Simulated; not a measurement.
CdS (P6_3mc), PBE, rigid bands: Condition of this run: functional PBE, cell relaxed with it. band gap 1.11 eV, N_c = 1.19e18 cm⁻³ and N_v = 7.39e19 cm⁻³ at 300 K, conductivity masses along z (a = (4.20, 0.00, 0.00) Å; b = (-2.10, 3.63, 0.00) Å; c = (0.00, 0.00, 6.83) Å) of 0.132 mₑ (electrons) and 1.55 mₑ (holes). Take k_BT = 0.02585 eV.

What thermal injection velocity √(2k_BT/πm) limits a ballistic channel along the direction named?

1.48e7 cm/s for electrons and 4.32e6 cm/s for holes, a ratio of √(m_h/m_e) = 3.43, for dilute carriers.

Find the intrinsic carrier density and the intrinsic Fermi level.

n_i = √(N_c N_v) exp(−E_g/2k_BT) = 4.2e9 cm⁻³, with the gap taken unrounded (1.1125 eV). The level lies (k_BT/2) ln(N_v/N_c) = 53 meV from mid-gap (positive towards the conduction band). Each 0.1 eV added to the gap lowers n_i by a factor of 6.9.

PBE makes the gap of CdS far too small, so this n_i is many orders of magnitude above that of the real crystal. Rigid, parabolic bands with the computed gap; masses take one relaxation time for all states. Spin-orbit coupling is left out; where it splits the top of the valence band, N_v and the p-type Seebeck coefficient come out somewhat high without it.
